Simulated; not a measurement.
Surface energy of the (111) surface of fcc Pt in its 1x1 cell, outermost plane spacing 2.29 Å in the ideal cut, worked from total energies, which count from the potentials' own zero.

Method: PBE (plane waves to 420 eV, PAW).

Slab: 10 atoms, 20.6 Å thick at the start; k 15x15x1, smearing 0.1 eV, dipole-corrected; all atoms relaxed; start symmetry kept, larger cells not searched; no spin, no spin-orbit, no U.

| quantity | value |
|---|---|
| slab, Pt10 | -125228.8894 eV |
| bulk cell, Pt, on the slab's in-plane mesh | -12523.0144 eV |
| area of one face | 6.825 Å² |

Problem. What surface energy follows, as the mean over the slab's two faces?

Solution. the slab holds N = 10 bulk cells, so E(slab) − N·E(bulk) = 1.254 eV. Divided by 2A = 13.65 Å² this is 91.9 meV/Å², and with 1 eV/Å² = 16.02 J/m², γ = 1.47 J/m².
